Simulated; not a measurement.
N on the 1x1 (0001) surface of hcp Ti, one in a 2x2 cell, energies for each (29.9 Å²). Energies are against ½ N2(g), without zero-point or thermal terms; each row is named by its start.

Level of theory: PBE (plane waves to 420 eV, PAW).

Set-up: 17 atoms, 6.8 Å thick at the start under the adsorbate (thin: gaps and levels are the slab's own); mesh 6x6x1; 0.1 eV smearing; dipole correction on; 8 atoms held, the rest relaxed; each run with such symmetry as its start has; spin only in the run from the top site (there the Ti atoms of the slab's bottom face carry about 0.15 μB each, so the moment isn't the adsorbate's alone), no spin-orbit, no U, no dispersion correction.

A negative adsorption energy means that the adsorbate is more stable on the surface than in its reference. Heights count from the host atoms within 0.3 Å of the top one.

```tsv
starting site	E_ads (eV)	height (Å)	nearest host atom (Å)	bonded to	Δ work function (eV)	lateral drift (Å)	moment (μB)
top Ti	0.22	1.41	Ti 1.71	Ti	0.49	0.0	0.9
hollow Ti-Ti-Ti	-2.83	0.96	Ti 1.90	3 Ti	0.21	0.0	–
hollow Ti-Ti-Ti over Ti at depth 2.2 Å	-2.75	0.76	Ti 1.90	3 Ti	0.12	0.0	–
bridge Ti-Ti (span 2.9 Å)	-2.83	0.96	Ti 1.90	3 Ti	0.21	0.8	–
```
